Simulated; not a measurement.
Consider Sb (space group R-3m, No. 166; relaxed with 0.1 eV smearing).

```
CELL_PARAMETERS angstrom
      2.13284     1.23140     3.56595
     -2.13284     1.23140     3.56595
      0.00000    -2.46279     3.56595
ATOMIC_POSITIONS crystal
  Sb 0.23960 0.23960 0.23960
  Sb 0.76040 0.76040 0.76040
```

Cartesian axes are those of the cell as printed.

All numbers come from PBEsol-D3(BJ), PAW, 420 eV (scalar-relativistic without spin-orbit coupling).

Base values:

The shortest interatomic distance is 5.509 bohr and the pressure is 0.0 GPa.

The change: the cell is compressed by 2.96 % along z with no lateral relaxation; the atoms relax in the strained cell.

Q: What does the calculation give for the shortest interatomic distance after the change?

A: The shortest interatomic distance rises by 0.0091 bohr (5.509 bohr → 5.519 bohr).

Q: How does this affect the largest internal atomic displacement?

A: The largest internal atomic displacement comes out as 0.028 Å.

Q: Estimate the effect on the pressure.

A: The pressure (mean of the normal stresses, compression positive) goes from zero to 1.4 GPa.

No phonon test of stability was made.
